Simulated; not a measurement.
Rock-salt LaN was calculated with BLYP (plane waves, PAW).

Settings: plane-wave cutoff 520 eV, 12×12×12 k mesh, Fermi–Dirac smearing 0.01 eV, scalar-relativistic PAW data made under PBE.

Response to compression and expansion:

```json
[
 {"V (Å³/atom)": "18.272", "P (GPa)": "8.11", "direct gap at Γ (eV)": "3.304", "smallest gap on the k mesh (eV)": "0.041"},
 {"V (Å³/atom)": "18.661", "P (GPa)": "5.16", "direct gap at Γ (eV)": "3.256", "smallest gap on the k mesh (eV)": "0.068"},
 {"V (Å³/atom)": "19.050", "P (GPa)": "2.44", "direct gap at Γ (eV)": "3.212", "smallest gap on the k mesh (eV)": "0.170"},
 {"V (Å³/atom)": "19.438", "P (GPa)": "0.00", "direct gap at Γ (eV)": "3.168", "smallest gap on the k mesh (eV)": "0.265"},
 {"V (Å³/atom)": "19.827", "P (GPa)": "-2.20", "direct gap at Γ (eV)": "3.125", "smallest gap on the k mesh (eV)": "0.353"},
 {"V (Å³/atom)": "20.216", "P (GPa)": "-4.17", "direct gap at Γ (eV)": "3.068", "smallest gap on the k mesh (eV)": "0.434"},
 {"V (Å³/atom)": "20.605", "P (GPa)": "-5.94", "direct gap at Γ (eV)": "2.996", "smallest gap on the k mesh (eV)": "0.501"}
]
```

The fundamental gap (0.27 eV at the equilibrium volume, with added k points) lies elsewhere than Γ–Γ.

Note: the volume lies 5 % above that of the published cell.

Spin–orbit coupling is not included; it can close the smallest gap of 0.27 eV.

The program is a quantum-chemistry and plane-wave code.
